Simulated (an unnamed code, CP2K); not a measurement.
An unnamed-code input for a relaxation of cell and atoms of RbPbF₃ (Pm-3m, 5 atoms in the cell) (DFT, PBEsol, plane waves, PAW files made with PBE):

Unnamed-code input:
```yaml
crystal:
  lattice:
    - [4.861720, 0.000000, 0.000000]
    - [0.000000, 4.861720, 0.000000]
    - [0.000000, 0.000000, 4.861720]
  atoms:
    - { symbol: Rb, position: [0.000000, 0.000000, 0.000000] }
    - { symbol: Pb, position: [0.500000, 0.500000, 0.500000] }
    - { symbol: F, position: [0.000000, 0.500000, 0.500000] }
    - { symbol: F, position: [0.500000, 0.000000, 0.500000] }
    - { symbol: F, position: [0.500000, 0.500000, 0.000000] }
kpoints:
  mp_grid: { grid: [4, 4, 4] }
hamiltonian:
  xc: pbesol
  pseudopotentials: { paw: { folder: ./paw }, kind: paw }
scf:
  occupations: { method: fixed }
relax:
  cell: {}
output:
  forces: true
  eigenvalues: true
  stress: true
```

Q: Give the CP2K input for the same structure, mesh, smearing and functional.

A: This is the input that was run; spellings and numerical settings could be chosen otherwise.

```
&GLOBAL
  PROJECT run
  RUN_TYPE CELL_OPT
  PRINT_LEVEL MEDIUM
&END GLOBAL
&FORCE_EVAL
  METHOD Quickstep
  STRESS_TENSOR ANALYTICAL
  &DFT
    BASIS_SET_FILE_NAME BASIS_MOLOPT
    POTENTIAL_FILE_NAME GTH_POTENTIALS
    &QS
      METHOD GPW
      EPS_DEFAULT 1E-10
      EXTRAPOLATION USE_GUESS
    &END QS
    &MGRID
      CUTOFF 550
      REL_CUTOFF 40
      NGRIDS 5
    &END MGRID
    &SCF
      SCF_GUESS ATOMIC
      EPS_SCF 1E-7
      MAX_SCF 100
      ADDED_MOS 7
      &DIAGONALIZATION
        ALGORITHM STANDARD
      &END DIAGONALIZATION
      &MIXING
        METHOD BROYDEN_MIXING
        ALPHA 0.3
        NBUFFER 8
      &END MIXING
    &END SCF
    &KPOINTS
      SCHEME MACDONALD 4 4 4 0.125 0.125 0.125
    &END KPOINTS
    &XC
      &XC_FUNCTIONAL
        &PBE
          PARAMETRIZATION PBESOL
        &END PBE
      &END XC_FUNCTIONAL
    &END XC
    &PRINT
      &MO
        EIGENVALUES T
        OCCUPATION_NUMBERS T
        NDIGITS 8
        FILENAME mo
        &EACH
          QS_SCF 0
        &END EACH
        ADD_LAST NUMERIC
      &END MO
      &MULLIKEN ON
      &END MULLIKEN
    &END PRINT
  &END DFT
  &SUBSYS
    &CELL
      A 4.86172000 0.00000000 0.00000000
      B 0.00000000 4.86172000 0.00000000
      C 0.00000000 0.00000000 4.86172000
      PERIODIC XYZ
    &END CELL
    &COORD
      SCALED
      Rb       0.00000000     0.00000000     0.00000000
      Pb       0.50000000     0.50000000     0.50000000
      F        0.00000000     0.50000000     0.50000000
      F        0.50000000     0.00000000     0.50000000
      F        0.50000000     0.50000000     0.00000000
    &END COORD
    &KIND Rb
      BASIS_SET DZVP-MOLOPT-SR-GTH
      POTENTIAL GTH-PBE-q9
    &END KIND
    &KIND Pb
      BASIS_SET DZVP-MOLOPT-SR-GTH
      POTENTIAL GTH-PBE-q4
    &END KIND
    &KIND F
      BASIS_SET DZVP-MOLOPT-SR-GTH
      POTENTIAL GTH-PBE-q7
    &END KIND
  &END SUBSYS
  &PRINT
    &FORCES ON
    &END FORCES
    &STRESS_TENSOR ON
    &END STRESS_TENSOR
  &END PRINT
&END FORCE_EVAL
&MOTION
  &CELL_OPT
    OPTIMIZER BFGS
    MAX_ITER 60
    MAX_FORCE 4E-4
    RMS_FORCE 3E-4
    EXTERNAL_PRESSURE [GPa] 0
    PRESSURE_TOLERANCE [bar] 200
  &END CELL_OPT
  &PRINT
    &CELL ON
    &END CELL
    &RESTART OFF
    &END RESTART
    &RESTART_HISTORY OFF
    &END RESTART_HISTORY
  &END PRINT
&END MOTION
```

Basis, cutoffs, solver keys and any potentials are the target program's own. This input uses DFT PBEsol, GPW, DZVP-MOLOPT-SR-GTH basis, GTH-PBE potentials (GTH_POTENTIALS).

The starting cell comes from a database of computed structures (which also holds hypothetical and non-ambient phases and stackings), without a prior relaxation at this level.
